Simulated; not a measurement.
System: antifluorite K₂O. Method: BLYP (PAW).

Run with plane-wave cutoff 520 eV, 10×10×10 k mesh, Fermi–Dirac smearing 0.01 eV, scalar-relativistic PAW data made under PBE.

Cell (relaxed at this level):

```
CELL_PARAMETERS angstrom
      0.00000     3.27683     3.27683
      3.27683     0.00000     3.27683
      3.27683     3.27683     0.00000
ATOMIC_POSITIONS crystal
  K  0.25000 0.25000 0.25000
  K  0.75000 0.75000 0.75000
  O  0.00000 0.00000 0.00000
```

Q: What does this level give for the bulk modulus, band gap, smallest direct gap on the k points sampled and pressure derivative B′ of the bulk modulus?

A: 
- bulk modulus: 25.7 GPa
- band gap: 1.72 eV (indirect)
- smallest direct gap on the k points sampled: 2.12 eV
- pressure derivative B′ of the bulk modulus: 4.5

Static lattice: no zero-point or thermal effects.
